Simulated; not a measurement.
What P → Rh does to InP

The parent structure is InP in the zinc blende structure (space group F-43m, No. 216; a = 5.907 Å).

One thing is altered: every P is replaced by Rh, then cell and atoms are relaxed.

Level of theory: r2SCAN, PAW, 500 eV (no SOC), earlier PAW set. Γ-centred 14×14×14 mesh, Fermi–Dirac width 0.05 eV, for the changed cell.

| quantity | base | changed | shift |
|---|---|---|---|
| volume per atom | 25.77 Å³ | 25.91 Å³ | +0.14 Å³ |
| density | 4.70 g/cm³ | 6.98 g/cm³ | +2.28 g/cm³ |
| lattice parameter a | 5.907 Å | 5.918 Å | +0.0105 Å |
| space group | F-43m (No. 216) | F-43m (No. 216) | – |
| shortest interatomic distance | 2.558 Å | 2.562 Å | +0.0045 Å |
| band gap | 1.02 eV | zero | – |

Final structure:

```yaml
crystal:
  lattice:
    - [0.00000, 2.95889, 2.95889]
    - [2.95889, 0.00000, 2.95889]
    - [2.95889, 2.95889, 0.00000]
  atoms:
    - { symbol: Rh, position: [0.25000, 0.25000, 0.25000] }
    - { symbol: In, position: [0.00000, 0.00000, 0.00000] }
```

Cost of the whole job for the changed cell (relaxation, final SCF and bands): around 2.3 core-minutes (rough).

No phonon test of stability was made. As relaxed here, InRh is a hypothetical phase, not in the database extracts checked. The final runs are not spin-polarised.
